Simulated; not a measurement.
## Density of states at the Fermi level (states/eV per atom)

Cell A: Mo (bcc, Im-3m), 1 atom in the cell; spin state with PBE: run without spin, k-point mesh 26×26×26 on the run's own vectors. Conventional cell: a = 3.161 Å, b = 3.161 Å, c = 3.161 Å, α = 90.00°, β = 90.00°, γ = 90.00°.

Cell B: Ru (hcp, P6₃/mmc), 2 atoms in the cell; spin state with PBE: run without spin, k-point mesh 30×30×14 on the run's own vectors. Conventional cell: a = 2.7216 Å, b = 2.7216 Å, c = 4.2937 Å, α = 90.00°, β = 90.00°, γ = 120.00°.

All numbers come from an electronic-structure code, plane waves with PAW, its PAW set soft_1, cutoff 420 eV, 500 eV for r2SCAN. The structures are at rest with PBE; other levels are single points on them. Neutral cells; Fermi-Dirac smearing of at most 0.10 eV in the solids, energies taken to zero width. The lattices are those relaxed with PBE, so at other levels the solids can be strained, which adds to the spread. The runs are scalar-relativistic, without spin-orbit coupling. A dispersion term ran beside these levels; it doesn't touch the electrons. Both spins, broadened by a Gaussian of 0.2 eV on the run's mesh.

| system | PBE | r2SCAN |
|---|---|---|
| A | 0.64 | [?] |
| B | 0.84 | 0.81 |

Task: What belongs in the gaps?

Result: 
- A, r2SCAN: 0.57
